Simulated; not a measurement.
TiO2: O → Te

Take TiO2 in the anatase structure (space group I4_1/amd, No. 141; a = 3.778 Å, c = 9.584 Å) as the base.

One thing is altered: every O is replaced by Te; the structure is relaxed again.

Calculations: r2SCAN (plane waves to 500 eV, PAW, no spin-orbit coupling). k-mesh 12×12×12 (Γ-centred); smearing 0.05 eV (Fermi–Dirac).

| quantity | base | changed | shift |
|---|---|---|---|
| density | 3.88 g/cm³ | 5.88 g/cm³ | +2.006 g/cm³ |
| lattice parameter a | 3.778 Å | 5.509 Å | +1.731 Å |
| c/a ratio | 2.537 | 2.046 | -0.491 |
| shortest interatomic distance | 1.933 Å | 2.755 Å | +0.822 Å |
| band gap | 2.53 eV | zero | – |

Final structure:

```
TiTe2
1.0
   -2.75459     2.75459     5.63582
    2.75459    -2.75459     5.63582
    2.75459     2.75459    -5.63582
Ti Te
2 4
Direct
  0.50000   0.50000   0.00000
  0.25000   0.75000   0.50000
  0.25542   0.25542   0.00000
  0.00542   0.50542   0.50000
  0.49458   0.99458   0.50000
  0.74458   0.74458   0.00000
```

Whether these cells are dynamically stable was not tested. As relaxed here, TiTe2 is a hypothetical phase, not in the database extracts checked. All final runs are without spin polarisation. TiTe2 kept the space group I4_1/amd and six Te neighbours around each Ti on relaxing, though its c/a ratio fell markedly. TiTe2 has a high density of states at the Fermi level and may be magnetic at this level.

The program is a quantum-chemistry and plane-wave code.
